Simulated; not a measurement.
Subject: the formation energy of SrLa3TiAl3O12 (P4mm) from the elements. Reaction: Ti (hcp) + 3 La (P6₃/mmc) + Sr (fcc) + 3 Al (fcc) + 6 O2 (gas) → SrLa3TiAl3O12 (P4mm). The sign is products less reactants. The value is per atom of the solid.

SrLa3TiAl3O12 (P4mm), 20 atoms in the cell; this is a structure built by hand that this text hasn't matched to a measured one; spin state with PBE: run without spin, k-point mesh 9×9×3 on the run's own vectors.
```yaml
crystal:
  lattice:
    - [3.84526, 0.00000, 0.00000]
    - [0.00000, 3.84526, 0.00000]
    - [0.00000, 0.00000, 15.41765]
  atoms:
    - { symbol: Sr, position: [0.00000, 0.00000, 0.99281] }
    - { symbol: O, position: [0.50000, 0.50000, 0.00433] }
    - { symbol: Ti, position: [0.50000, 0.50000, 0.12631] }
    - { symbol: O, position: [0.50000, 0.00000, 0.13754] }
    - { symbol: O, position: [0.00000, 0.50000, 0.13754] }
    - { symbol: La, position: [0.00000, 0.00000, 0.26338] }
    - { symbol: O, position: [0.50000, 0.50000, 0.26055] }
    - { symbol: Al, position: [0.50000, 0.50000, 0.38455] }
    - { symbol: O, position: [0.50000, 0.00000, 0.38219] }
    - { symbol: O, position: [0.00000, 0.50000, 0.38219] }
    - { symbol: La, position: [0.00000, 0.00000, 0.51004] }
    - { symbol: O, position: [0.50000, 0.50000, 0.50625] }
    - { symbol: Al, position: [0.50000, 0.50000, 0.63031] }
    - { symbol: O, position: [0.50000, 0.00000, 0.62825] }
    - { symbol: O, position: [0.00000, 0.50000, 0.62825] }
    - { symbol: La, position: [0.00000, 0.00000, 0.75621] }
    - { symbol: O, position: [0.50000, 0.50000, 0.75224] }
    - { symbol: Al, position: [0.50000, 0.50000, 0.87561] }
    - { symbol: O, position: [0.50000, 0.00000, 0.87437] }
    - { symbol: O, position: [0.00000, 0.50000, 0.87437] }
```

Ti (hcp, P6₃/mmc), 2 atoms in the cell; spin state with PBE: run without spin, k-point mesh 24×24×14 on the run's own vectors. Conventional cell: a = b = 2.940 Å, c = 4.654 Å, α = β = 90.00°, γ = 120.00°.

La (P6₃/mmc), 4 atoms in the cell, k-point mesh 18×18×6 on the run's own vectors. Conventional cell: a = b = 3.7694 Å, c = 12.1134 Å, α = β = 90.00°, γ = 120.00°.

Sr (fcc, Fm-3m), 1 atom in the cell, k-point mesh 18×18×18 on the run's own vectors. Conventional cell: a = 6.0386 Å, b = 6.0386 Å, c = 6.0386 Å, α = 90.00°, β = 90.00°, γ = 90.00°.

Al (fcc, Fm-3m), 1 atom in the cell, k-point mesh 26×26×26 on the run's own vectors. Conventional cell: a = 4.0416 Å, b = 4.0416 Å, c = 4.0416 Å, α = 90.00°, β = 90.00°, γ = 90.00°.

An isolated O2 molecule (triplet) in a box of 11 × 11 × 13 Å.

Computed with an electronic-structure code (plane waves, PAW), the program's default PAW set, cutoff 420 eV. The structures are at rest with PBE; other levels are single points on them. HSE06 runs on coarser k-point meshes, mended by the PBE difference between the two meshes. Some cells are metallic or hold partly filled levels, where a hybrid on a coarse mesh is less sure. Neutral cells; Fermi-Dirac smearing of at most 0.10 eV in the solids, energies taken to zero width. The lattices are those relaxed with PBE, so at other levels the solids can be strained, which adds to the spread. Larger cells are relaxed from a start prepared with the learned potential CHGNet, on a coarser mesh till forces fall under 0.03 eV/Å, which some starts already meet. A dispersion term (D3(BJ), or D4 for r2SCAN) was computed beside these levels and is taken off wherever the name lacks it. Nuclei at rest; no vibrational terms. Cells are local rest points, mostly with their start's symmetry. Spin-orbit coupling is left out.

Problem. What value does PBE give?

Solution. -3.22 eV/atom, for Ti (hcp) + 3 La (P6₃/mmc) + Sr (fcc) + 3 Al (fcc) + 6 O2 (gas) → SrLa3TiAl3O12 (P4mm).

Problem. What do the other levels give, and how wide is the spread?

Solution. 
```
Functional  value (eV/atom)  less PBE
----------  ---------------  --------
HSE06                 -3.39     -0.17
```

The levels shown span 0.17 eV/atom, from HSE06 (-3.39) to PBE (-3.22).

The program is a quantum-chemistry and plane-wave code.
